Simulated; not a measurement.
## Ge under load (space group I4_1/amd): band-structure transport figures

Input:

```xyz
2
Lattice="0.0000 2.7839 3.0771 2.7839 0.0000 3.0771 2.7839 2.7839 0.0000" Properties=species:S:1:pos:R:3 pbc="T T T"
Ge     0.0000     0.0000     0.0000
Ge     1.3920     1.3920     1.5386
```

These are PBE with spin-orbit coupling, rigid bands (plane waves, PAW) values and carry that method's errors. Condition of this run: uniaxial stress along [001] of -7 GPa (compression positive) (the target of the relaxation). Cell: cell and atoms relaxed with PBEsol, then loaded as said.

The density of states at the Fermi level is 0.120 states/(eV·cell), both spins. The bare Sommerfeld coefficient comes out as 0.142 mJ/(mol of atoms·K²). The drude plasma energy is 1.73 (x), 1.73 (y), 1.68 (z) eV. The root-mean-square Fermi velocity is 6.7e5 m/s. The resistivity times τ is 164 (x), 164 (y), 174 (z) ×10⁻²² Ω·m·s.

A metal at this level (no band gap); rigid bands, thermally averaged at 300 K, both spins. τ is one relaxation time for all states.
